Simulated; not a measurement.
rock salt NaI, (110) cell, strained to PbTe (held in plane at the lattice of PbTe): strain +0.60 and +0.59 % in plane, -0.47 % along the normal after relaxing.

```xyz
4
Lattice="4.6453 0.0000 0.0000 0.0000 6.5687 0.0000 0.0000 0.0000 4.5956" Properties=species:S:1:pos:R:3 pbc="T T T"
Na     0.0000     0.0000     0.0000
I      0.0000     3.2843     0.0000
Na     2.3226     3.2843     2.2978
I      2.3226     0.0000     2.2978
```

Levels used, each named beside its values: PBE (plane waves to 420 eV, PAW); r2SCAN (plane waves to 500 eV, PAW); PBE with spin-orbit coupling (plane waves to 420 eV, PAW); HSE06 (plane waves to 420 eV, PAW). Geometries and values that name no level are of the first. Values not marked SOC have no spin–orbit coupling; PBE gaps are too small against experiment. Its k-point mesh 7×5×7, Fermi–Dirac width 0.01 eV. HSE06 ran on meshes of its own (4×3×4); its edges and gaps are taken over the mesh and over extra points off it, mostly where PBE has its edges.

All levels ran on one geometry.

```csv
level,mesh,gap (eV),valence edge over the mean potential (eV),conduction edge (eV)
PBE,7×5×7,3.54,-1.36,2.18
r2SCAN,7×5×7,4.31,-1.68,2.62
HSE06,4×3×4,?,?,?
PBE+SOC,7×5×7,3.21,-1.03,2.18
```

**Question.** Fill in the missing entries.

**Answer.** 
- HSE06, gap (eV): 4.56
- HSE06, valence edge over the mean potential (eV): -2.06
- HSE06, conduction edge (eV): 2.50
